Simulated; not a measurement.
The structure below was relaxed with PBE-D3(BJ) (PAW; 420 eV plane waves; spin-orbit coupling left out), earlier PAW set.

```yaml
crystal:
  lattice:
    - [2.05809, 1.18824, 10.54397]
    - [-2.05809, 1.18824, 10.54397]
    - [0.00000, -2.37648, 10.54397]
  atoms:
    - { symbol: Se, position: [0.05528, 0.05528, 0.05528] }
    - { symbol: Bi, position: [0.77210, 0.77210, 0.77210] }
    - { symbol: Se, position: [0.50000, 0.50000, 0.50000] }
    - { symbol: Bi, position: [0.22790, 0.22790, 0.22790] }
    - { symbol: Se, position: [0.94472, 0.94472, 0.94472] }
```

Problem. Find the space group and the Wyckoff positions.

Solution. Space group R-3m, hexagonal axes (No. 166); a = b = 4.116 Å, c = 31.632 Å, α = β = 90.00°, γ = 120.00°

```tsv
atom	site	symmetry	x	y	z
Se	6c	3m	0.0000	0.0000	0.0553
Bi	6c	3m	0.0000	0.0000	0.2279
Se	3b	-3m	0.0000	0.0000	0.5000
```

Problem. Describe the coordination.

Solution. The crystal has 15 atoms in its conventional cell. Conventional cell: a = b = 4.116 Å, c = 31.632 Å, α = β = 90.00°, γ = 120.00°. Se1 has 3 Bi at 2.857 Å (trigonal pyramidal). Bi is surrounded by 3 Se at 2.857 Å and 3 Se at 3.066 Å (octahedral). Se2 is coordinated by 6 Bi at 3.066 Å (octahedral). (Neighbours: up to the widest gap in distance over summed covalent radii, below 1.35, at either atom; cation-cation and far metal-metal contacts left out.)

With Bi present, leaving out spin-orbit coupling can change the band edges. Stability against distortions was not tested. The cell was made from Bi2Se3 in the Bi2Te3 type structure (space group R-3m, No. 166) by this change: the layers are restacked (one layer a cell, next layer shifted by a/√3 one way, start R-3m; a/√3 is a third of the long diagonal of a hexagonal layer's cell, and shifts in brackets are in units of the in-plane vectors) and relaxed.
